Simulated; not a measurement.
# PBE against r2SCAN: Nb, tensor shear ε_yz = −2.14 %

The parent structure is Nb in the bcc (W type) structure (space group Im-3m, No. 229; a = 3.311 Å; relaxed with 0.1 eV smearing). Axes: x, y, z lie along the cube axes.

(Cell as relaxed with PBE.)

Levels (PAW): PBE (420 eV, no spin-orbit coupling); r2SCAN (500 eV, no spin-orbit coupling).

Each level relaxes its own structure.

| base | PBE | r2SCAN |
|---|---|---|
| volume per atom | 18.16 Å³ | 18.04 Å³ |
| lattice parameter a | 3.311 Å | 3.304 Å |
| band gap | zero | zero |

One thing is altered: a pure shear with ε_yz = ε_zy = -0.0214, atoms relaxed at fixed cell.

| quantity | PBE | r2SCAN |
|---|---|---|
| energy relative to the base (free energy F) | +1.6 meV/atom | +1.1 meV/atom |
| shortest interatomic distance | 2.827 Å | 2.821 Å |
| pressure (mean of the normal stresses, compression positive) | 0.1 GPa | 0.1 GPa |

PBE's energy relative to the base lies 0.5 meV/atom above r2SCAN's; PBE's shortest interatomic distance lies 0.006 Å above r2SCAN's (0.2 %); the two agree on the pressure. Neither level is exact; r2SCAN is the comparison here, not a measurement.

The cells carry an imposed strain or load. Whether these cells are dynamically stable was not tested. All final runs are without spin polarisation.
